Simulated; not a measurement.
Unnamed-code run on KCrF3 (P4mm, 5 atoms in the cell): self-consistent single point.

Method of the run: LDA (PW92)+U, default PAW files made with PBE (plane waves; the unnamed code).

The change in words: lattice scaled by 0.98; kpoints.mp_grid.grid: 6 6 6 → 8 8 7. Reference geometry:
```
CELL_PARAMETERS angstrom
      4.10589     0.00000     0.00000
      0.00000     4.10589     0.00000
      0.00000     0.00000     4.61444
ATOMIC_POSITIONS crystal
  K  0.50000 0.50000 0.51084
  Cr 0.00000 0.00000 0.00000
  F  0.00000 0.00000 0.50000
  F  0.00000 0.50000 0.00000
  F  0.50000 0.00000 0.00000
```
Moments meant for the start (each program seeds them in its own way; μB, in the order of the atoms K Cr F F F): 0.0 3.0 0.0 0.0 0.0.

Reference input (self-consistent single point, DFT, LDA (PW92)+U, plane waves, default PAW files made with PBE): basis.ecutwfc = 30.9 Ry; kpoints.mp_grid.grid = 6 6 6; hamiltonian.xc = lda; hamiltonian.pseudopotentials = {kind: paw} (the program's default PAW files); hamiltonian.hubbard.sites = [{species: Cr, l: d, u_eff: 3.7}] eV; hamiltonian.hubbard.projectors = ortho-atomic; magnetization.spin_polarized = true; scf.occupations.method = fermi_dirac; scf.occupations.width = 0.0007 Ry. This run's input differs from it in these lines:

Unnamed-code input:
```diff
@@ -2,11 +2,11 @@
   lattice:
-    - [4.105891, 0.000000, 0.000000]
-    - [0.000000, 4.105891, 0.000000]
-    - [0.000000, 0.000000, 4.614442]
+    - [4.023773, 0.000000, 0.000000]
+    - [0.000000, 4.023773, 0.000000]
+    - [0.000000, 0.000000, 4.522153]
   atoms:
-    - { symbol: K, position_ang: [2.052945, 2.052945, 2.357223] }
+    - { symbol: K, position_ang: [2.011887, 2.011887, 2.310079] }
     - { symbol: Cr, position_ang: [0.000000, 0.000000, 0.000000], spin: 3.0 }
-    - { symbol: F, position_ang: [0.000000, 0.000000, 2.307221] }
-    - { symbol: F, position_ang: [0.000000, 2.052945, 0.000000] }
-    - { symbol: F, position_ang: [2.052945, 0.000000, 0.000000] }
+    - { symbol: F, position_ang: [0.000000, 0.000000, 2.261077] }
+    - { symbol: F, position_ang: [0.000000, 2.011887, 0.000000] }
+    - { symbol: F, position_ang: [2.011887, 0.000000, 0.000000] }
 basis:
@@ -14,3 +14,3 @@
 kpoints:
-  mp_grid: { grid: [6, 6, 6] }
+  mp_grid: { grid: [8, 8, 7] }
 hamiltonian:
```

The program printed (abridged):

```
SCF iter   1: F=—  HF=-7208.850083 eV  |F-HF|=—  |Δ(HF+E_count)|=         —  Δρ=1.43e-1 (↑1.43e-1 ↓1.03e-1)  dr2=3.54e1  dr2_m=1.09e0  M=4.000 μB ∫|m|=4.229 μB  β_m=1.00  ethr=3.10e-3  ⟨swp⟩=6.8  Hψ=15141  notcnv=0
all-band conjugate gradients solve this SCF's bands
preconditioner: auto → Resta (q_TF=auto, 2.506 Å⁻¹)
spin=Collinear: Resta preconditioning applied to the charge; magnetization (m = ρ↑ − ρ↓) channel mixes plain (no charge-response kernel on spin).
   [... lines left out ...]
iter 13 met the thresholds in force, and the SCF goes on: an eigenvalue changes by 0.63 meV, over its tolerance of 0.50 meV (output.eigenvalues, Limitations)
SCF iter  13: F=-7202.823745 eV  HF=-7202.823745 eV  |F-HF|=2.54e-8  |Δ(HF+E_count)|=   2.14e-8  Δρ=4.77e-6 (↑4.77e-6 ↓3.70e-6)  dr2=3.74e-8  dr2_m=8.32e-10  M=4.000 μB ∫|m|=4.047 μB  β_m=0.94  ethr=2.27e-10  ⟨swp⟩=10.0  Hψ=14576  notcnv=0
SCF iter  14: F=-7202.823745 eV  HF=-7202.823745 eV  |F-HF|=1.05e-8  |Δ(HF+E_count)|=   4.13e-9  Δρ=2.86e-6 (↑2.86e-6 ↓2.44e-6)  dr2=1.40e-8  dr2_m=8.77e-11  M=4.000 μB ∫|m|=4.047 μB  ethr=8.50e-11  ⟨swp⟩=2.0  Hψ=10447  notcnv=0
SCF 1 converged in 14 iterations: F = -7202.823745 eV  dr2 = 1.40e-8
Crystal: 5 atoms, lattice volume = 73.217 Å³
Symmetry: 4 space group operations
k-points: 100 of 448 (time reversal used)
Initial density: read from a saved state, or passed on in memory by an earlier SCF of this step, an earlier step, the calling program or the single point that …
Starting moments: Σ|m| = 3 μB on 1 of 5 sites; this step starts from the density that it was given
Initial wavefunctions: those read from a saved state, or passed on in memory by an earlier step or the calling program
iter 1 solved again at ethr=3.17e-11 eV; its pass at ethr=2.27e-6 eV (dr2=1.40e-8 eV) is discarded
   [... lines left out ...]
preconditioner: auto → Resta (q_TF=auto, 2.506 Å⁻¹)
spin=Collinear: Resta preconditioning applied to the charge; magnetization (m = ρ↑ − ρ↓) channel mixes plain (no charge-response kernel on spin).
Absolute magnetization: 4.0518 μB (∫|ρ↑−ρ↓|, with the PAW one-centre terms)
Free energy (F): -7202.823745 eV
Fermi energy:    7.297324 eV
   [... lines left out ...]
--- Stress (GPa, compression-positive) ---
       -4.682393       0.000000      -0.000000
        0.000000      -4.682393       0.000000
       -0.000000       0.000000      -3.325363
  P = ⅓ Tr σ = -4.2300 GPa (-42.300 kbar)
  The stress holds the Pulay correction. Without it, at fixed plane waves, as pw.x and ABINIT print it: P = -4.9389 GPa
Occupation matrices written to occupation_matrices
```

The run converged in 17 iterations. 

The starting cell comes from a database of computed structures (which also holds hypothetical and non-ambient phases and stackings), without a prior relaxation at this level. Its lattice was rescaled by up to half a per cent. One atom was moved a little off its site on purpose. For this run, on top of that: lattice scaled by 0.98. With one magnetic atom in the cell only a parallel order is possible. With U or open f shells several self-consistent states can exist. With a pressure of about -4 GPa the cell is away from its equilibrium volume at this level. The unnamed code's pressure includes its estimate of the finite-basis (Pulay) stress. Without the estimate this run gives -4.94 GPa.

These are the values that this program gave, and no reference: magnets with a U can end in a higher state.

Cost on one core of a shared machine: roughly 2 min.
